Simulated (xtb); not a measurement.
xtb 6.7.1, GFN2-xTB: Sn(NMe2)3(Ph) (C[N](C)[Sn]([c]1ccccc1)([N](C)C)[N](C)C), 39 atoms. The geometry is a generated start, not checked to be a minimum at this level.

| Property | Result |
|---|---|
| method | GFN2-xTB |
| --acc | 1 (default) |
| --etemp (K) | 300 (default) |
| detailed input (--input) | none: ANC optimiser, Lindh (1995) Hessian, microcycle=20, maxdispl=1.0, hlow=0.01 (default) |
| basis functions | 93 |
| valence electrons | 90 |

The structure is relaxed from this start with --opt LEVEL for the levels crude, sloppy, loose, lax, normal, tight, vtight, extreme, once each. Up to the end of the extreme run atoms move by at most 0.57 Å along an axis.

### Question
Which level is enough to come within 1 meV of the tightest end point?

### Answer
vtight: 68 cycles against 68, ending 0.000 meV above.

```json
[
 {"level": "crude", "cycles": "1", "energy above the extreme run (meV)": "10", "gradient norm (eV/Å)": "0.10"},
 {"level": "sloppy", "cycles": "1", "energy above the extreme run (meV)": "10", "gradient norm (eV/Å)": "0.10"},
 {"level": "loose", "cycles": "1", "energy above the extreme run (meV)": "10", "gradient norm (eV/Å)": "0.10"},
 {"level": "lax", "cycles": "1", "energy above the extreme run (meV)": "10", "gradient norm (eV/Å)": "0.10"},
 {"level": "normal", "cycles": "17", "energy above the extreme run (meV)": "1.5", "gradient norm (eV/Å)": "0.018"},
 {"level": "tight", "cycles": "22", "energy above the extreme run (meV)": "1.3", "gradient norm (eV/Å)": "0.0074"},
 {"level": "vtight", "cycles": "68", "energy above the extreme run (meV)": "under 0.01", "gradient norm (eV/Å)": "0.0014"},
 {"level": "extreme", "cycles": "68", "energy above the extreme run (meV)": "—", "gradient norm (eV/Å)": "0.0014"}
]
```
